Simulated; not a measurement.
Start from SnS in the GeS type structure (space group Pnma, No. 62; a = 11.155 Å, b = 4.000 Å, c = 4.261 Å). Axes: x, y, z lie along a, b, c of the conventional cell.

Calculations: Kohn–Sham DFT with the PBE-D3(BJ) functional, run with PAW and 420 eV plane waves, no SOC, earlier PAW set.

For the base:

| Item | Value |
|---|---|
| Band gap | 0.70 eV |
| Pressure | 0.00 GPa |
| Gap character | indirect, Γ–Z (83 % along) → Y–Γ (33 % along) |

It is then changed as follows: tensile biaxial strain of 4.48 % in the plane normal to [001], as in epitaxy on a mismatched substrate; the out-of-plane cell vector and the atoms relax.

Problem. What happens to the ratio −ε⊥/ε∥?

Solution. The ratio −ε⊥/ε∥ is 1.07.

Problem. How does this affect the band gap?

Solution. The band gap decreases by 0.173 eV (0.70 eV → 0.52 eV).

Problem. What does the calculation give for the pressure after the change?

Solution. The pressure (mean of the normal stresses, compression positive) goes from zero to -1.44 GPa.

Problem. Estimate the effect on the gap character.

Solution. The gap character becomes indirect, Y–Γ (33 % along) → Γ (base: indirect, Γ–Z (83 % along) → Y–Γ (33 % along)).

Whether these cells are dynamically stable was not tested.
